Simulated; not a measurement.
Subject: the strain energy of Ge, cell A over cell B. The value is E(A) − E(B), in meV per atom.

A: Ge (Imma), 4 atoms in the cell, strained: lattice held at the given values, k-point mesh 5×7×8 on the run's own vectors.
```
Ge
1.0
    6.06950     0.00000     0.00000
    0.00000     4.29178     0.00000
    0.00000     0.00000     3.72956
Ge
4
Direct
  0.00942   0.00000   0.00000
  0.24058   0.50000   0.00000
  0.50942   0.50000   0.50000
  0.74058   0.00000   0.50000
```

B: Ge (diamond, Fd-3m), 2 atoms in the cell, k-point mesh 10×10×10 on the run's own vectors.
```
CELL_PARAMETERS angstrom
      0.00000     2.87995     2.87995
      2.87995     0.00000     2.87995
      2.87995     2.87995     0.00000
ATOMIC_POSITIONS crystal
  Ge 0.50000 0.50000 0.50000
  Ge 0.75000 0.75000 0.75000
```

All numbers come from an electronic-structure code, plane waves with PAW, the program's default PAW set, cutoff 420 eV, 500 eV for r2SCAN. The structures are at rest with PBE, within the held lattices; other levels are single points on them. Neutral cells; Fermi-Dirac smearing of at most 0.05 eV in the solids, energies taken to zero width. The lattices are those relaxed with PBE or held as stated, so at other levels the solids can be strained, which adds to the spread. A dispersion term (D3(BJ), or D4 for r2SCAN) was computed beside these levels and is taken off wherever the name lacks it. No zero-point or thermal terms. No phonons were computed, so the higher form may be unstable once its symmetry is let go.

**Question.** Estimate the value that r2SCAN returns for this input.

**Answer.** 116 meV/atom for A less B, so Ge (diamond, Fd-3m) (B) lies lower.

**Question.** How does the value move with the functional?

**Answer.** 
| Level | value (meV/atom) | less r2SCAN |
|---|---|---|
| PBE | 92 | -24 |

The levels shown span 24 meV/atom, from PBE (92) to r2SCAN (116).
